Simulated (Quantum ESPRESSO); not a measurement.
A self-consistent single point of Nb5SiB2 (I4/mcm, 16 atoms in the cell) with Quantum ESPRESSO

Computed with LDA (PZ), GBRV 1.5 ultrasoft (LDA) pseudopotentials (plane waves; Quantum ESPRESSO).

Input:

```fortran
&control
  calculation = 'scf'
  prefix = 'pwscf'
  outdir = './tmp/'
  pseudo_dir = './'
  tprnfor = .true.
  tstress = .true.
/
&system
  ibrav = 0
  nat = 16
  ntyp = 3
  ecutwfc = 40
  ecutrho = 320
  occupations = 'smearing'
  smearing = 'gauss'
  degauss = 0.0073499
/
&electrons
  conv_thr = 1.0e-11
/
ATOMIC_SPECIES
Nb    92.9064  nb_lda_v1.uspp.F.UPF
Si    28.0850  si_lda_v1.uspp.F.UPF
B     10.8100  b_lda_v1.4.uspp.F.UPF
ATOMIC_POSITIONS crystal
Nb    0.00000000    0.00000000    0.00000000
Nb    0.50000000    0.50000000    0.00000000
Nb    0.80721000    0.30721000    0.83872000
Nb    0.19279000    0.69279000    0.16128000
Nb    0.30721000    0.46849000    0.50000000
Nb    0.69279000    0.53151000    0.50000000
Nb    0.46849000    0.96849000    0.16128000
Nb    0.53151000    0.03151000    0.83872000
Nb    0.96849000    0.80721000    0.50000000
Nb    0.03151000    0.19279000    0.50000000
Si    0.25000000    0.25000000    0.00000000
Si    0.75000000    0.75000000    0.00000000
B     0.11199000    0.61199000    0.72398000
B     0.88801000    0.38801000    0.27602000
B     0.61199000    0.88801000    0.50000000
B     0.38801000    0.11199000    0.50000000
K_POINTS automatic
5 5 5  1 1 1
CELL_PARAMETERS angstrom
  -3.13508000     3.13508000     5.84020000
   3.13508000    -3.13508000     5.84020000
   3.13508000     3.13508000    -5.84020000
```

Log, with long lists cut:

```
     Message from routine setup:
     using ibrav=0 with symmetry is DISCOURAGED, use correct ibrav instead
     G-vector sticks info
     --------------------
     sticks:   dense  smooth     PW     G-vecs:    dense   smooth      PW
     Sum        4713    2349    743               149891    52953    9533

     bravais-lattice index     =            0
     lattice parameter (alat)  =      13.8564  a.u.
     unit-cell volume          =    1549.4643 (a.u.)^3
     number of atoms/cell      =           16
     number of atomic types    =            3
     number of electrons       =       150.00
     number of Kohn-Sham states=           90
     kinetic-energy cutoff     =      40.0000  Ry
     charge density cutoff     =     320.0000  Ry
     scf convergence threshold =      1.0E-11
     mixing beta               =       0.7000
     number of iterations used =            8  plain     mixing
     Exchange-correlation=  SLA  PZ   NOGX NOGC
                           (   1   1   0   0   0   0   0)

     crystal axes: (cart. coord. in units of alat)
               a(1) = (  -0.427560   0.427560   0.796483 )
               a(2) = (   0.427560  -0.427560   0.796483 )
               a(3) = (   0.427560   0.427560  -0.796483 )

     reciprocal axes: (cart. coord. in units 2 pi/alat)
               b(1) = (  0.000000  1.169426  0.627760 )
               b(2) = (  1.169426  0.000000  0.627760 )
               b(3) = (  1.169426  1.169426  0.000000 )

     ./nb_lda_v1.uspp.F.UPF
     Pseudo is Ultrasoft + core correction, Zval = 13.0
     Using radial grid of  887 points,  6 beta functions with:
     Q(r) pseudized with  6 coefficients,  rinner =    1.000   1.000   1.000
                                                       1.000   1.000

     ./si_lda_v1.uspp.F.UPF
     Pseudo is Ultrasoft + core correction, Zval =  4.0
     Using radial grid of  899 points,  6 beta functions with:
   [... lines left out ...]
         9        Nb     tau(   9) = (   0.1448232   0.2827370   1.0160729  )
        10        Nb     tau(  10) = (   0.2827370   0.1448232  -0.2195903  )
        11        Si     tau(  11) = (   0.0000000   0.0000000   0.3982413  )
        12        Si     tau(  12) = (   0.0000000   0.0000000   1.1947240  )
        13        B      tau(  13) = (   0.5233251   0.0957649   0.0000000  )
        14        B      tau(  14) = (  -0.0957649   0.3317952   0.7964827  )
        15        B      tau(  15) = (   0.3317952   0.0957649   0.7964827  )
        16        B      tau(  16) = (   0.0957649   0.3317952   0.0000000  )

     number of k points=    18  Gaussian smearing, width (Ry)=  0.0073
                       cart. coord. in units 2pi/alat
        k(    1) = (   0.2338852   0.2338852   0.1255520), wk =   0.1280000
        k(    2) = (   0.4677704   0.4677704   0.1255520), wk =   0.1280000
        k(    3) = (   0.0000000   0.0000000   0.1255520), wk =   0.0320000
   [... 15 lines left out ...]

     Dense  grid:   149891 G-vectors     FFT dimensions: (  80,  80,  80)

     Smooth grid:    52953 G-vectors     FFT dimensions: (  60,  60,  60)

     Initial potential from superposition of free atoms

     starting charge     149.9762, renormalised to     150.0000
     Self-consistent Calculation

     iteration #  1     ecut=    40.00 Ry     beta= 0.70
     Davidson diagonalization with overlap
     ethr =  1.00E-02,  avg # of iterations =  2.0

     total energy              =   -1224.54221591 Ry
     estimated scf accuracy    <       3.85256917 Ry

     iteration #  2     ecut=    40.00 Ry     beta= 0.70
     Davidson diagonalization with overlap
     ethr =  2.57E-03,  avg # of iterations =  5.0

     total energy              =   -1223.86312856 Ry
     estimated scf accuracy    <      12.93032556 Ry

     iteration #  3     ecut=    40.00 Ry     beta= 0.70
     Davidson diagonalization with overlap
     ethr =  2.57E-03,  avg # of iterations =  4.5

     total energy              =   -1225.92669706 Ry
     estimated scf accuracy    <       4.32678161 Ry

   [... 10 blocks of this kind left out ...]

     iteration # 14     ecut=    40.00 Ry     beta= 0.70
     Davidson diagonalization with overlap
     ethr =  2.49E-12,  avg # of iterations =  4.0

     total energy              =   -1226.50332113 Ry
     estimated scf accuracy    <          1.7E-10 Ry

     iteration # 15     ecut=    40.00 Ry     beta= 0.70
     Davidson diagonalization with overlap
     ethr =  1.11E-13,  avg # of iterations =  4.0
     End of self-consistent calculation

          k = 0.2339 0.2339 0.1256 (  6611 PWs)   bands (ev):

   -38.0490 -37.9802 -37.9755 -37.9650 -37.9639 -37.9468 -37.9444 -37.9344
   -37.6317 -37.6096 -14.6078 -14.5767 -14.5363 -14.4701 -14.4465 -14.4225
   -14.4105 -14.3526 -14.3008 -14.2550 -14.2297 -14.2111 -14.1418 -14.1338
   -14.1304 -14.0552 -14.0533 -14.0459 -14.0330 -13.9333 -13.9030 -13.8963
   -13.8771 -13.8673 -13.6210 -13.5661 -13.5591 -13.5438 -13.5399 -13.5326
     7.0103   8.0302   8.5531   8.6128  10.4119  10.4494  11.7505  11.8771
    12.2369  12.3336  12.6139  12.6432  13.2456  13.2964  13.4154  13.8030
    13.9560  13.9970  14.1096  14.1236  14.1612  14.5072  14.5174  14.5533
    14.7623  14.8882  15.0077  15.0599  15.1719  15.2596  15.3689  15.4765
    15.6789  16.0214  16.2039  16.9038  17.2625  17.4836  17.5721  17.8529
    18.1036  18.3563  18.3590  18.3754  18.7195  18.8444  19.0762  19.1260
    19.3090  19.4095

          k = 0.4678 0.4678 0.1256 (  6628 PWs)   bands (ev):

   -38.0166 -37.9914 -37.9847 -37.9703 -37.9641 -37.9576 -37.9502 -37.9289
   -37.6192 -37.6174 -14.5591 -14.5098 -14.4975 -14.4884 -14.4728 -14.4499
   -14.3886 -14.3129 -14.3049 -14.2397 -14.2374 -14.2319 -14.1984 -14.1625
   -14.1589 -14.1190 -14.0745 -14.0422 -13.9528 -13.9307 -13.9203 -13.9123
   -13.8745 -13.8532 -13.5988 -13.5831 -13.5765 -13.5463 -13.5403 -13.5234
     7.7184   8.0994   8.3401   8.4250   9.9583   9.9849  11.6314  11.8372
    12.0709  12.4699  12.5360  12.8799  13.2796  13.3726  13.3800  13.5326
    13.8652  13.9633  14.0291  14.1864  14.2302  14.6129  14.8312  14.8546
    14.9614  15.0040  15.0986  15.1622  15.2884  15.3263  15.3266  15.4804
    15.6618  15.7112  16.1937  16.2397  17.1997  17.3734  17.5772  18.0537
    18.1428  18.3472  18.5413  18.8290  18.9649  19.0056  19.0912  19.3410
    19.3981  19.4528

   [... 16 blocks of this kind left out ...]

     the Fermi energy is    16.3279 ev

!    total energy              =   -1226.50332113 Ry
     estimated scf accuracy    <          9.0E-12 Ry
     smearing contrib. (-TS)   =      -0.00287178 Ry
     internal energy E=F+TS    =   -1226.50044936 Ry

   [... lines left out ...]
     atom    4 type  1   force =    -0.00085335   -0.00085335    0.01052113
     atom    5 type  1   force =    -0.00085335    0.00085335   -0.01052113
     atom    6 type  1   force =     0.00085335   -0.00085335    0.01052113
     atom    7 type  1   force =    -0.00085335   -0.00085335   -0.01052113
     atom    8 type  1   force =     0.00085335    0.00085335    0.01052113
     atom    9 type  1   force =     0.00085335   -0.00085335   -0.01052113
     atom   10 type  1   force =    -0.00085335    0.00085335    0.01052113
     atom   11 type  2   force =     0.00000000    0.00000000    0.00000000
     atom   12 type  2   force =    -0.00000000   -0.00000000    0.00000000
     atom   13 type  3   force =     0.00023227    0.00023227    0.00000000
     atom   14 type  3   force =    -0.00023227   -0.00023227   -0.00000000
     atom   15 type  3   force =    -0.00023227    0.00023227    0.00000000
     atom   16 type  3   force =     0.00023227   -0.00023227    0.00000000

     Total force =     0.029961     Total SCF correction =     0.000009

          total   stress  (Ry/bohr**3)                   (kbar)     P=     -107.73
  -0.00074090  -0.00000000  -0.00000000         -108.99       -0.00       -0.00
  -0.00000000  -0.00074090  -0.00000000           -0.00     -108.99       -0.00
  -0.00000000  -0.00000000  -0.00071521           -0.00       -0.00     -105.21

   JOB DONE.
```

The run converged in 15 iterations.

The starting cell comes from a database of computed structures (which also holds hypothetical and non-ambient phases and stackings), without a prior relaxation at this level. Spin polarisation is off. With a pressure of about -11 GPa the cell is away from its equilibrium volume at this level.

Cost on one core of a shared machine: roughly 10 min.
